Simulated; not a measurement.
PbTiO3, pressure series

Take PbTiO3 in the cubic perovskite structure (space group Pm-3m, No. 221) as the base.

```cif
data_O3PbTi
_chemical_formula_sum 'Pb1 Ti1 O3'
_space_group_name_H-M_alt 'P 1'
_space_group_IT_number 1
_cell_length_a 3.93551
_cell_length_b 3.93551
_cell_length_c 3.93551
_cell_angle_alpha 90.000
_cell_angle_beta 90.000
_cell_angle_gamma 90.000
loop_
_space_group_symop_operation_xyz
  'x, y, z'
loop_
_atom_site_label
_atom_site_type_symbol
_atom_site_fract_x
_atom_site_fract_y
_atom_site_fract_z
_atom_site_occupancy
Pb1 Pb 0.00000 0.00000 0.00000 1
Ti1 Ti 0.50000 0.50000 0.50000 1
O1 O 0.00000 0.50000 0.50000 1
O2 O 0.50000 0.50000 0.00000 1
O3 O 0.50000 0.00000 0.50000 1
```

Cell and atoms are relaxed at each pressure.

Levels (PAW, earlier PAW set): r2SCAN (500 eV, no spin-orbit coupling); HSE06 (420 eV, scalar-relativistic without spin-orbit coupling).

Band gaps by level, all at the geometries relaxed with r2SCAN:

```
case               r2SCAN    HSE06
----------------  -------  -------
base              1.93 eV  2.74 eV
pressure −1 GPa   1.93 eV  2.75 eV
pressure 4.2 GPa  1.90 eV  2.71 eV
pressure 9 GPa    1.87 eV  2.67 eV
pressure 18 GPa   1.80 eV  2.60 eV
pressure 30 GPa   1.71 eV  2.50 eV
pressure 45 GPa   1.58 eV  2.36 eV
pressure 60 GPa   1.46 eV  2.22 eV
```

Single points use the geometry relaxed with r2SCAN. The hybrid gap comes from the SCF mesh plus the semilocal run's edge points and a few special points and is an upper bound. Spin-orbit coupling, missing from the scalar runs, can matter with Pb. Load acts through the strain it causes; cell and atoms are relaxed under it. No phonon test of stability was made. No other phases were tried under pressure. All final runs are without spin polarisation. Many cubic perovskites are stable only at high temperature; tilts and polar distortions were not tested. This is not the structure that PbTiO3 has at room temperature and ambient pressure.
